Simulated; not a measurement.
Base system: SnSe₂ in the CdI2 type structure (space group P-3m1, No. 164; a = 3.7936 Å, c = 5.7438 Å; layered, stacked along the Cartesian z axis).

Computed with an electronic-structure code, PBEsol-D3(BJ), PAW, cutoff 420 eV, spin-orbit coupling left out.

Strains are applied to the cell and any free atomic positions relax.

One change was made to it. Results:

The pressure (mean of the normal stresses, compression positive) goes from zero to -0.7 GPa; the largest internal atomic displacement is 0.012 Å; the energy grows by 0.8 meV/atom; the smallest direct gap shrinks by 0.06 eV, from 0.68 eV to 0.62 eV.

Q: Which of these changes matches the shifts?
(A) isotropic strain +0.50 %
(B) isotropic strain +1.50 %
(C) isotropic strain +2.00 %

A: A, isotropic strain +0.50 %. For comparison, the energy relative to the base in the other runs: isotropic strain +1.50 % gives +7.2 meV/atom; isotropic strain +2.00 % gives +13 meV/atom.

Stability against distortions was not tested. The final runs are not spin-polarised. Gaps under 0.05 eV, about the width of the smearing, are given as zero. The zero or small gap of SnSe2 can change with the level of theory.
